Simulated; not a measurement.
## Convergence series on the (111) slab of ZnSe (cut from a parent of space group no. 216; 16 atoms in the cell)

```yaml
crystal:
  lattice:
    - [8.13153, 0.00000, 0.00000]
    - [4.06577, 7.04212, 0.00000]
    - [0.00000, 0.00000, 16.08830]
  atoms:
    - { symbol: Zn, position: [0.67206, 0.67206, 0.42377] }
    - { symbol: Zn, position: [0.17206, 0.17206, 0.42377] }
    - { symbol: Zn, position: [0.67206, 0.17206, 0.42377] }
    - { symbol: Zn, position: [0.17206, 0.67206, 0.42377] }
    - { symbol: Zn, position: [0.33873, 0.33873, 0.62706] }
    - { symbol: Zn, position: [0.83873, 0.83873, 0.62706] }
    - { symbol: Zn, position: [0.33873, 0.83873, 0.62706] }
    - { symbol: Zn, position: [0.83873, 0.33873, 0.62706] }
    - { symbol: Se, position: [0.00539, 0.00539, 0.37294] }
    - { symbol: Se, position: [0.50539, 0.50539, 0.37294] }
    - { symbol: Se, position: [0.00539, 0.50539, 0.37294] }
    - { symbol: Se, position: [0.50539, 0.00539, 0.37294] }
    - { symbol: Se, position: [0.67206, 0.67206, 0.57623] }
    - { symbol: Se, position: [0.17206, 0.17206, 0.57623] }
    - { symbol: Se, position: [0.67206, 0.17206, 0.57623] }
    - { symbol: Se, position: [0.17206, 0.67206, 0.57623] }
```

Method: PBEsol, PAW files made with PBE (plane waves).

The starting cell comes from a database of computed structures (which also holds hypothetical and non-ambient phases and stackings), without a prior relaxation at this level. The slab is cut from that crystal, and its faces are unrelaxed. Its lattice was rescaled in the plane by a random factor within 2.5 % of one. Spin polarisation is off, though cut faces can carry moments; a gap of a slab can lie between surface states. In the base run, forces exceed 1 eV/Å.

Held fixed: basis.ecutwfc = 420 eV; hamiltonian.xc = pbesol; hamiltonian.pseudopotentials = {kind: paw} (the program's default PAW files); scf.occupations.method = cold; scf.occupations.width = 0.05 eV; efield.axis = 3; efield.dipole_correction = true.

ΔF is the free energy per atom less that of the last row (12 12 1).

The series runs over kpoints.mp_grid.grid = 1 1 1; 2 2 1; 3 3 1; 4 4 1; 5 5 1; 6 6 1; 8 8 1; 9 9 1; 12 12 1.

From which setting on does the gap on the mesh stay within 0.05 eV of the last one?

From kpoints.mp_grid.grid = 2 2 1 on; the one before it is off by 0.16 eV.

From which setting on does the largest force stay within 0.01 eV/Å of the last one?

From kpoints.mp_grid.grid = 2 2 1 on; the one before it is off by 0.66 eV/Å. The value it settles on is 1.512 eV/Å at this level of theory and with the other settings as held.

| kpoints.mp_grid.grid | ΔF (meV/atom) | largest force (eV/Å) | gap on the mesh (eV) | k-points | iterations |
|---|---|---|---|---|---|
| 1 1 1 | 318.8 | 0.853 | 0.430 | 1 | 14 |
| 2 2 1 | 16.8 | 1.516 | 0.257 | 2 | 16 |
| 3 3 1 | 1.82 | 1.515 | 0.264 | 3 | 14 |
| 4 4 1 | 0.34 | 1.513 | 0.269 | 4 | 14 |
| 5 5 1 | 0.10 | 1.512 | 0.270 | 5 | 14 |
| 6 6 1 | 0.03 | 1.512 | 0.271 | 7 | 14 |
| 8 8 1 | 0.01 | 1.512 | 0.272 | 10 | 14 |
| 9 9 1 | 0.00 | 1.512 | 0.272 | 12 | 14 |
| 12 12 1 | 0.00 | 1.512 | 0.272 | 19 | 14 |

The gap is read on the k-point mesh of the run and can differ from the gap over the whole zone at this level.

Keys are those of the program.
